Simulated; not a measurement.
```xyz
36
Lattice="4.7104 0.0000 0.0000 0.0000 6.6520 0.0000 0.0000 0.0000 41.1545" Properties=species:S:1:pos:R:3 pbc="T T T"
Sn     0.0000    -0.0453    -0.0512
Sn     2.3552     1.6232    -0.0447
Sn     2.3552     3.1913     2.3542
Sn     0.0000     4.8620     2.2829
Sn     0.0000    -0.1096     4.6395
Sn     2.3552     1.5553     4.7141
Sn     2.3552     3.2227     7.0546
Sn     0.0000     4.8864     7.0081
Sn     0.0000    -0.1060     9.3708
Sn     2.3552     1.5561     9.3982
Sn     2.3552     3.2243    11.7431
Sn     0.0000     4.8847    11.7304
Sn     0.0000    -0.1040    14.0883
Sn     2.3552     1.5560    14.0883
Sn     2.3552     3.2243    16.4335
Sn     0.0000     4.8847    16.4462
Sn     0.0000    -0.1060    18.8058
Sn     2.3552     1.5561    18.7784
Sn     2.3552     3.2227    21.1220
Sn     0.0000     4.8864    21.1685
Sn     0.0000    -0.1096    23.5371
Sn     2.3552     1.5553    23.4625
Sn     2.3552     3.1913    25.8225
Sn     0.0000     4.8620    25.8937
Sn     0.0000    -0.0453    28.2278
Sn     2.3552     1.6232    28.2213
Hg     2.3552     3.5092    30.2406
Se     0.0000     5.1953    30.4712
Hg     0.0000     0.4119    32.6419
Se     2.3552     1.8896    32.5612
Hg     2.3552     3.6534    34.6655
Se     0.0000     5.1946    34.6655
Hg     0.0000     0.4119    36.6892
Se     2.3552     1.8896    36.7699
Hg     2.3552     3.5092    39.0905
Se     0.0000     5.1953    38.8599
```

Method: PBE (plane waves to 420 eV, PAW). No spin–orbit coupling; with elements this heavy it can move edges by tenths of an eV. Its k-point mesh 7×5×1, Fermi–Dirac width 0.01 eV.

Q: This cell holds two materials in layers. Name them, and give its gap.

A: A (110) superlattice of 13 layers of Sn and 5 of HgSe (both in the zinc blende type), in-plane lattice that of Sn; the cell holds Sn26Hg5Se5; the substrate's cell, relaxed on its own mesh, departs from cubic by 0.1 %.
* **strain of bulk HgSe held on this lattice, in plane and along the normal**: +6.41 and +6.26 %, then -4.85 %
* **PBE gap of the superlattice over the mesh and listed points off it**: closed, bands overlapping by 0.1 eV
* **band offsets**: not given, since the middle of a layer isn't like its bulk (the averaged potential bends, or planes rumple or pair)
